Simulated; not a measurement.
The starting structures come from a database of crystals and need not be the phases stable at ambient conditions.

```yaml
crystal:
  lattice:
    - [3.33360, 0.00000, 0.00000]
    - [0.00000, 5.55640, 0.00000]
    - [0.00000, 0.00000, 6.50500]
  atoms:
    - { symbol: Hf, position: [0.75000, 0.75132, 0.10787] }
    - { symbol: Hf, position: [0.25000, 0.24868, 0.89213] }
    - { symbol: Hf, position: [0.25000, 0.74868, 0.60787] }
    - { symbol: Hf, position: [0.75000, 0.25132, 0.39213] }
    - { symbol: O, position: [0.25000, 0.97921, 0.34145] }
    - { symbol: O, position: [0.75000, 0.02079, 0.65855] }
    - { symbol: O, position: [0.75000, 0.52079, 0.84145] }
    - { symbol: O, position: [0.25000, 0.47921, 0.15855] }
    - { symbol: O, position: [0.25000, 0.86050, 0.92340] }
    - { symbol: O, position: [0.75000, 0.13950, 0.07660] }
    - { symbol: O, position: [0.75000, 0.63950, 0.42340] }
    - { symbol: O, position: [0.25000, 0.36050, 0.57660] }
```

Space group of this cell: Pnma. The cell is taken as given; by r2SCAN its mean pressure is -3.4 GPa.

Method: r2SCAN (plane waves, PAW).

The current runs along the normal of the first two printed vectors; no spin-orbit coupling. Scaled by the factor s: all lengths (ions clamped). Meshes 10×6×6 and 10×6 across the current in all rows.

```csv
s,mean pressure (GPa),band gap (eV)
0.98,15.9,4.12
1.00,-3.4,3.97
1.02,-18.1,?
```

Q: Take the slope of the band gap against ln s from the two given rows, extrapolate to s = 1.02, and say what the run there gives.

A: Slope = (4.12 − 3.97) / ln 0.98 = -7.42 eV. The line gives 3.97 + (-7.42) × ln 1.02 = 3.82 eV. The run gives 3.83 eV, which agrees with the line within the rounding of the given gaps.
